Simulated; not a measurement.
**Be vacancy + 2 H (wurtzite BeO host)**

Computed with PBE, PAW (plane waves to 420 eV). Cell: 96 sites, 3×2×2; final energies on a 2×2×2 shifted mesh. Sites at the start: the Be site; 2 H on the vacancy's neighbours. Energies of charged states are corrected for periodic images (point charge plus alignment at distant sites). Dielectric constants: PBE linear response of the host. Finite-size and sampling errors can reach tenths of an eV here.  Spin–orbit coupling is left out. Each state is the lowest found from its start.

```tsv
charge	moment (μB)	largest move off a lattice site (Å)	image correction with alignment (eV)
+1†	1.0	0.18	0.20
0	not spin-polarised	0.11	0.02
−1	1.0	0.25	0.37
```

† Not settled in this cell, so no level is given: charge +1: level within 0.1 eV of a band edge or past it.

The moves in the table leave out the hydrogens, which rearrange between the charges. In the neutral state each H is bound to its own O (O–H 0.99 Å, H–H 1.59 Å). In the −1 state the two H have paired up (H–H 0.90 Å, nearest O at 1.34 and 1.40 Å).

Transition levels above the valence-band maximum: ε(0/−1) = 6.49 eV, between these two different structures. Only the charges +1, 0 and −1 were run, so a more negative state, such as −2, could still take over below this level.

Flagged in the runs: a host whose relaxation on this sampling wasn't shown to rest, a strain field that reaches the edge of the cell.
